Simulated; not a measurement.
## InP: pressure series

Base system: InP in the wurtzite structure (space group P6_3mc, No. 186; a = 4.1487 Å, c = 6.8100 Å; a model cell, its experimental status unchecked).

Cell and atoms are relaxed at each pressure.

Level of theory: PBEsol (plane waves to 420 eV, PAW, spin-orbit coupling left out).

```json
[
 {"P (GPa)": "-2.00", "V (Å³/atom)": "26.214"},
 {"P (GPa)": "-1.00", "V (Å³/atom)": "25.777"},
 {"P (GPa)": "0.89", "V (Å³/atom)": "25.048"},
 {"P (GPa)": "2.09", "V (Å³/atom)": "24.643"},
 {"P (GPa)": "4.50", "V (Å³/atom)": "23.923"},
 {"P (GPa)": "9.00", "V (Å³/atom)": "22.824"},
 {"P (GPa)": "14.99", "V (Å³/atom)": "21.679"},
 {"P (GPa)": "22.50", "V (Å³/atom)": "20.564"},
 {"P (GPa)": "29.99", "V (Å³/atom)": "19.672"}
]
```

Problem. Fit a third-order Birch–Murnaghan equation of state.

Solution. Least squares on P(V) = (3B₀/2)[(V₀/V)^(7/3) − (V₀/V)^(5/3)]·[1 + (3/4)(B₀′ − 4)((V₀/V)^(2/3) − 1)] gives V₀ = 25.38 Å³/atom, B₀ = 67 GPa and B₀′ = 4.4.

Between the base and pressure 4.5 GPa the gap moves from 0.64 eV to 0.95 eV, a mean slope of 71 meV/GPa.

Load acts through the strain it causes; cell and atoms are relaxed under it. No phonon test of stability was made. No other phases were tried under pressure. This is not the structure that InP has at room temperature and ambient pressure.

The program is a code for electronic structure.
